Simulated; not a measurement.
The reference is YOF (space group P4/nmm, No. 129; a = 3.811 Å, c = 5.421 Å; a cell from a computed database, its experimental status unchecked). Axes: x, y, z lie along a, b, c of the conventional cell.

Modification: uniaxial strain ε_zz = +1.31 %, all other strain components held at zero, atoms relaxed at fixed cell.

Levels (PAW): PBEsol (420 eV, scalar-relativistic without spin-orbit coupling); HSE06 (420 eV, spin-orbit coupling left out).

The geometry is relaxed with PBEsol.

| Item | Result |
|---|---|
| PBEsol lowest conduction level above the VBM at special points | Γ 4.99 eV; M 5.15 eV; A 5.50 eV |

With HSE06 at the same geometry, the lowest conduction level above the VBM at special points becomes Γ 6.70 eV; M 6.86 eV; A 7.24 eV (PBEsol: Γ 4.99 eV; M 5.15 eV; A 5.50 eV).

Single points use the geometry relaxed with PBEsol. The hybrid gap comes from the SCF mesh plus the semilocal run's edge points and a few special points and is an upper bound. The levels and masses belong to the bands next to the band gap. Whether these cells are dynamically stable was not tested.
